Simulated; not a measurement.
Base system: TaS2 in the CdI2 type structure (space group P-3m1, No. 164; a = 3.369 Å, c = 5.948 Å; layered, stacked along the Cartesian z axis; relaxed with 0.1 eV smearing). Axes: x lies along a and z along c of the hexagonal cell.

Structures relaxed with r2SCAN+rVV10, no spin-orbit coupling.

Base:

Simulated powder pattern, Mo Kα, λ = 0.71073 Å (kinematic, ideal powder, no thermal factors, no anomalous dispersion; the 8 strongest lines at most, above 2 %, up to 2θ = 40°):

| 2θ (°) | I/Imax (%) | hkl |
|---|---|---|
| 6.85 | 97 | (001) |
| 13.99 | 39 | (100) |
| 15.60 | 100 | (011) |
| 19.65 | 69 | (102) |
| 24.36 | 25 | (110) |
| 25.03 | 27 | (103) |
| 25.33 | 25 | (111) |
| 29.06 | 18 | (201) |

Modification: biaxial strain +2.65 %, plane normal [001], relaxed out of plane (Cartesian); in-plane vectors clamped, the third vector and the atoms free.

### Question
Where do the lines fall after the change?

### Answer

Simulated powder pattern, Mo Kα, λ = 0.71073 Å (kinematic, ideal powder, no thermal factors, no anomalous dispersion; the 8 strongest lines at most, above 2 %, up to 2θ = 40°):

| 2θ (°) | I/Imax (%) | hkl |
|---|---|---|
| 6.95 | 92 | (001) |
| 13.63 | 40 | (100) |
| 15.31 | 100 | (011) |
| 19.53 | 67 | (102) |
| 23.72 | 26 | (110) |
| 24.75 | 26 | (111) |
| 25.08 | 26 | (103) |
| 28.36 | 19 | (201) |

The indices refer to the base's conventional cell; one index is shown for lines that coincide.

Whether these cells are dynamically stable was not tested. The final runs are not spin-polarised.
